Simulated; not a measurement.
## Competing hops of Si-vacancy pair in hcp Ru, neutral cell

System: Si-vacancy pair (Si on one host Ru site, one Ru site vacant) in hcp Ru (neutral cell). Method: PBE, PAW (plane waves to 420 eV).

Settings: 36 host sites, the relaxed PBE lattice, a 2×2×2 k-point mesh shifted by half a step along c, smearing 0.10 eV, spin-restricted, no image-charge correction. No zero-point or tunnelling terms. Forms of the defect that were not tried may lie lower.

Barriers: single points on a 4×4×4 k-point mesh shifted by half a step along c at the bands' geometries (they differ from the bands' own by up to 0.05 eV, and are uncertain by about as much).

```
Route                                                                                         Start site over the lowest site run (eV)  Hop (Å)  Forward barrier (eV)  Backward barrier (eV)                                                       Neighbours at the start                              Neighbours at the saddle                        Saddle order  Forward, on the band's own sampling (eV)
--------------------------------------------------------------------------------------------  ----------------------------------------  -------  --------------------  ---------------------  ----------------------------------------------------------------------------  ----------------------------------------------------  ----------------------------------  ----------------------------------------
Si and the vacancy change places (Si-vacancy distance between ideal sites 2.66 Å throughout)                                      0.00     2.57                  0.54                   0.54          2 Ru at 2.61, 4 Ru at 2.69, Ru at 2.70, 2 Ru at 2.74, 2 Ru at 2.77 Å            4 Ru at 2.40, 2 Ru at 3.03, 2 Ru at 3.05 Å  not checked, on a symmetry element                                      0.49
Si and the vacancy change places (Si-vacancy distance between ideal sites 2.72 Å throughout)                                      0.11     2.83                  0.47                   0.47  2 Ru at 2.62, 5 Ru at 2.67, Ru at 2.70, Ru at 2.73, Ru at 2.75, Ru at 2.81 Å  Ru at 2.34, 2 Ru at 2.39, Ru at 2.60, 4 Ru at 2.88 Å  not checked, on a symmetry element                                      0.43
```

Paths come from CI-NEB runs.  A band can be held on a symmetry element, so unchecked saddle points there may be too high.

The whole set of runs took about 1.4 core-hours (a rough figure).
